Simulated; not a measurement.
Results of PBEsol (plane waves, PAW) for WCl6 (R-3, No. 148).

Settings: plane-wave cutoff 500 eV, 8×8×8 k mesh, gaussian smearing 0.02 eV, no spin polarisation, scalar-relativistic PAW data made under PBE.

Cell (relaxed at this level):

```
WCl6
1.0
    3.12320     1.80318     5.62034
   -3.12320     1.80318     5.62034
    0.00000    -3.60636     5.62034
W Cl
1 6
Direct
  0.00000   0.00000   0.00000
  0.91409   0.62647   0.22446
  0.08591   0.37353   0.77554
  0.22446   0.91409   0.62647
  0.77554   0.08591   0.37353
  0.62647   0.22446   0.91409
  0.37353   0.77554   0.08591
```

**Question.** Give the computed band gap.

**Answer.** 
- band gap = 1.70 eV (on the SCF k mesh)

Note: the cell comes from a level without a dispersion term, which matters for the spacing of layers, chains or molecules; the volume lies 6 % above that of the published cell; the cell has widely spaced layers and the level no dispersion term, so their spacing and the moduli can rest on weak binding.

Spin–orbit coupling is not included.

Static lattice: no zero-point or thermal effects.
